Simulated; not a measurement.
## Au: response to strain and stress

Consider Au in the fcc (Cu type) structure (space group Fm-3m, No. 225; a = 4.083 Å; relaxed with 0.1 eV smearing). Axes: x, y, z lie along the cube axes.

Atoms relax in every strained cell; under biaxial strain the out-of-plane vector relaxes, under stress the whole cell.

Calculations: PBEsol (plane waves to 420 eV, PAW, without spin-orbit coupling).

**Question.** Which space group does the crystal have under each of these strains?
A. strain tensor (xx, yy, zz, yz, xz, xy) = (−0.12, −0.38, +0.43, −0.78, +0.43, −0.52) %
B. uniaxial strain ε_yy = −0.59 %
C. uniaxial strain ε_yy = −2.44 %
D. isotropic strain +2.52 %
E. tensor shear ε_yz = +0.98 %

**Answer.** Uniaxial strain ε_yy = −2.44 %: I4/mmm (No. 139); uniaxial strain ε_yy = −0.59 %: I4/mmm (No. 139); strain tensor (xx, yy, zz, yz, xz, xy) = (−0.12, −0.38, +0.43, −0.78, +0.43, −0.52) %: P-1 (No. 2); tensor shear ε_yz = +0.98 %: Immm (No. 71); isotropic strain +2.52 %: Fm-3m (No. 225)

Each relaxation kept the symmetry of its starting cell; stability was not tested.

The program is a first-principles code.
